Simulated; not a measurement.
Take HgSe in the zinc blende structure (space group F-43m, No. 216; a = 6.260 Å) as the base. Axes: x, y, z lie along the cube axes.

All numbers come from PBE (PAW; 420 eV plane waves; without spin-orbit coupling).

Strains are applied to the cell and any free atomic positions relax; under biaxial strain the out-of-plane vector relaxes too; under stress the whole cell relaxes.

One change was made to it. Results:

| quantity | base | after |
|---|---|---|
| energy relative to the base (free energy F) | 0 meV/atom | +2.3 meV/atom |
| shortest interatomic distance | 2.711 Å | 2.720 Å |

Name the change that was made.
A) strain tensor (xx, yy, zz, yz, xz, xy) = (+0.08, −2.43, −1.90, −0.57, −0.60, −0.15) %
B) uniaxial stress, 1 GPa tension along x
C) uniaxial strain ε_yy = +0.85 %
D) biaxial strain +1.85 %, plane normal [001], relaxed out of plane

D, biaxial strain +1.85 %, plane normal [001], relaxed out of plane. For comparison, the energy relative to the base in the other runs: uniaxial stress, 1 GPa tension along x gives +3.9 meV/atom; uniaxial strain ε_yy = +0.85 % gives +0.4 meV/atom; strain tensor (xx, yy, zz, yz, xz, xy) = (+0.08, −2.43, −1.90, −0.57, −0.60, −0.15) % gives +8.9 meV/atom.

Beyond what the load breaks, stability against distortions was not tested. The final runs are not spin-polarised.
